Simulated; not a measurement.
# YNi₂B₂C (space group I4/mmm, No. 139; non-magnetic; a cell from a computed database, its experimental status unchecked)

```cif
data_C2B4Ni4Y2
_chemical_formula_sum 'Y2 Ni4 B4 C2'
_space_group_name_H-M_alt 'I4/mmm'
_space_group_IT_number 139
_space_group_name_Hall '-I 4 2'
_cell_length_a 3.50152
_cell_length_b 3.50152
_cell_length_c 10.33005
_cell_angle_alpha 90.000
_cell_angle_beta 90.000
_cell_angle_gamma 90.000
loop_
_atom_site_label
_atom_site_type_symbol
_atom_site_symmetry_multiplicity
_atom_site_Wyckoff_symbol
_atom_site_fract_x
_atom_site_fract_y
_atom_site_fract_z
_atom_site_occupancy
Y1 Y 2 b 0.00000 0.00000 0.50000 1
Ni1 Ni 4 d 0.00000 0.50000 0.25000 1
B1 B 4 e 0.00000 0.00000 0.14446 1
C1 C 2 a 0.00000 0.00000 0.00000 1
```
(The calculation used a cell of 6 atoms; values per cell refer to that cell.)

The values are results of PBEsol, scalar-relativistic without spin-orbit coupling, not measurements. k-mesh 15×15×15 (Γ-centred); smearing 0.05 eV (Fermi–Dirac).

| Item | Result |
|---|---|
| Volume per atom | 10.55 Å³ |
| Density | 6.29 g/cm³ |
| Band gap | zero |
| Total energy | -2660.066 eV/atom (σ→0; compares only within this code and set-up) |

No phonon test of stability was made. Seeded moments were not kept for the base. The final runs are not spin-polarised. An odd electron count without spin: YNi2B2C.
